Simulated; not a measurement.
We consider K3OBr (Pm-3m, No. 221, 5 atoms in the cell; start mp-28166), described by PBEsol (PAW).

Run with plane-wave cutoff 500 eV, 8×8×8 k mesh, Fermi–Dirac smearing 0.05 eV, scalar-relativistic PAW data made under PBE.

Cell (relaxed at this level):

```cif
data_BrK3O
_chemical_formula_sum 'K3 Br1 O1'
_space_group_name_H-M_alt 'P 1'
_space_group_IT_number 1
_cell_length_a 5.16611
_cell_length_b 5.16611
_cell_length_c 5.16611
_cell_angle_alpha 90.000
_cell_angle_beta 90.000
_cell_angle_gamma 90.000
loop_
_space_group_symop_operation_xyz
  'x, y, z'
loop_
_atom_site_label
_atom_site_type_symbol
_atom_site_fract_x
_atom_site_fract_y
_atom_site_fract_z
_atom_site_occupancy
K1 K 0.00000 0.00000 0.50000 1
K2 K 0.50000 0.00000 0.00000 1
K3 K 0.00000 0.50000 0.00000 1
Br1 Br 0.50000 0.50000 0.50000 1
O1 O 0.00000 0.00000 0.00000 1
```

Problem. What does this level give for the band gap?

Solution. 
* **band gap**: 0.92 eV (on the SCF k mesh)

Note: the relaxation could not lower the start's symmetry, so the cell can be a saddle point above a distorted one.

Spin–orbit coupling is not included.

Computed values are for the static lattice.

Computing time: very roughly 40 core-seconds.

A start named mp-… is a Materials Project structure, which need not be a measured phase.

The program is a quantum-chemistry and plane-wave code.
